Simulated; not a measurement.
1T (CdI2-type) MnI₂ was calculated with r²SCAN (plane waves, PAW).

Settings: plane-wave cutoff 500 eV, 12×12×6 k mesh (along the axes of the cell as run), Fermi–Dirac smearing 0.05 eV, spin-polarised with parallel moments, scalar-relativistic PAW data made under PBE.

Cell (relaxed at this level):

```
MnI2
1.0
    4.15736     0.00000     0.00000
   -2.07868     3.60038     0.00000
    0.00000     0.00000     7.12937
Mn I
1 2
Direct
  0.00000   0.00000   0.00000
  0.33333   0.66667   0.23230
  0.66667   0.33333   0.76770
```

What does this level give for the magnetic moment (largest site, within a sphere) and band gap?


* **magnetic moment (largest site, within a sphere)**: 4.57 μB
* **band gap**: 2.13 eV (on the SCF k mesh)

Note: the magnetic order was assumed, not searched for or taken from measurement; the cell comes from a level without a dispersion term, which matters for the spacing of layers, chains or molecules; the cell has widely spaced layers and the level no dispersion term, so their spacing and the moduli can rest on weak binding.

Moments are spin moments.

Spin–orbit coupling is not included; with these elements it can move the gap by several tenths of an eV or more.

Computed values are for the static lattice.

The program is a first-principles code.
